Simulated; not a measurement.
**A constructed model of the (111) surface of fcc Ag, a pseudomorphic layer of Hf in the host's stacking (bottom of the slab: a bare face, its two planes held)**

The numbers are results of PBE (plane waves to 420 eV, PAW), not measurements.

Model: 7-atom slab, 14.8 Å thick at the start with caps and adatoms, 15x15x1 mesh, Fermi-Dirac 0.1 eV, dipole correction, 2 atoms held, the rest relaxed; held to the start's symmetry, so lower structures may exist; no spin, no spin-orbit, no U. In PBE it is, or lies within 0.01 eV a 1x1 cell of, the lowest of the 2 structures of its composition computed so far; subsurface sites and larger cells were not tried.

* **work function of the top face**: 4.40 eV
* **energy released by relaxation**: 0.14 eV
* **cost**: about 80 core-seconds (a rough figure)
